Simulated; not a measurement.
Consider GaCuSe2 in the chalcopyrite structure (space group I-42d, No. 122; a = 5.672 Å, c = 11.263 Å). Axes: x, y, z lie along a, b, c of the conventional cell.

Structures relaxed with DFT with PBE, PAW potentials and a 420 eV plane-wave cutoff, scalar-relativistic without spin-orbit coupling, earlier PAW set.

Base:

Simulated powder pattern, Cu Kα1, λ = 1.54056 Å (kinematic, ideal powder, no thermal factors, no anomalous dispersion; the 8 strongest lines at most, above 2 %, up to 2θ = 90°):

| 2θ (°) | I/Imax (%) | hkl |
|---|---|---|
| 27.28 | 100 | (112) |
| 45.18 | 25 | (220) |
| 45.35 | 49 | (204) |
| 53.58 | 29 | (312) |
| 53.88 | 14 | (116) |
| 72.88 | 11 | (316) |
| 83.53 | 16 | (424) |
| 83.90 | 7.7 | (228) |

After one change:

Simulated powder pattern, Cu Kα1, λ = 1.54056 Å (kinematic, ideal powder, no thermal factors, no anomalous dispersion; the 8 strongest lines at most, above 2 %, up to 2θ = 90°):

```csv
2θ (°),I/Imax (%)
26.82,100
44.01,25
44.18,25
45.35,23
51.24,16
53.32,14
53.63,14
80.21,8.3
```

Task: Name the change that was made.
A) isotropic strain −4.51 %
B) uniaxial strain ε_xx = +5.25 %
C) strain tensor (xx, yy, zz, yz, xz, xy) = (−1.18, +1.95, +0.18, −0.11, −1.17, +0.15) %
D) isotropic strain +2.61 %

Result: B, uniaxial strain ε_xx = +5.25 %. Its volume per atom is 23.84 Å³ against 22.65 Å³, and its space group is I2_12_12_1 (No. 24).

Stability against distortions was not tested. The final runs are not spin-polarised.
